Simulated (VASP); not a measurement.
AgI: band gap against strain

AgI (wurtzite, P6_3mc, 36.129 Å³/atom and stress up to 0.20 GPa in the relaxed cell, c along z) under an equal strain ε along x and y, with z held. PBE in VASP (plane waves, PAW), 480 eV, 12×12×4 Γ-centred mesh, Gaussian smearing 0.05 eV; ions are relaxed, or left where forces stay under 0.02 eV/Å, within the symmetry of each cell. Against the start cell, which lies near the measured one, the relaxed cell differs by 5.5 % in volume and 1.7 % in c; the values below rest on it. Gaps are the smallest on the run's k-mesh, which can miss an edge that lies off it, without spin-orbit coupling; in all rows the valence edge lies at Γ and the conduction edge at Γ.

Here s stands for strain and Eg for gap.

| strain (%) | gap (eV) |
|---|---|
| 0.00 | 1.370 |
| 0.50 | 1.373 |
| 2.00 | 1.381 |
| 2.50 | 1.385 |
| 3.00 | ? |

The 4 complete rows are fitted with a straight line, Eg against s. Means: s 1.2500, Eg 1.3773. About the means, the sum of products is 0.024750 and the sum of squares of s is 4.2500; the slope is their ratio. Least squares gives Eg = 1.3700 + 0.00582·s. Residuals (row less fit): 0.0000, 0.0001, -0.0006, 0.0004; standard error 0.0006 (degrees of freedom: 2). Over these rows the gap moves by 0.58 ± 0.03 eV per unit strain.

Task: Estimate the missing Eg (s = 3.00); what did the run itself give?

Result: Eg = 1.3700 + 0.00582 × 3.0 = 1.3875 eV. The calculation gives 1.387 eV, which the fit meets to the printed digits. The row lies outside the fitted rows, so this is an extrapolation. The scatter of the fitted rows lies at the last printed digit.

Spin-orbit coupling is left out, which can shift this property for AgI. Rows are the converged runs of the series near zero and its far end, less any whose ions stayed unrelaxed beside relaxed ones; series whose fitted rows scatter by over a few per cent of the range, as at a crossing or softening among them, aren't shown in this form. Most that stay on the fit to the last digits aren't either.
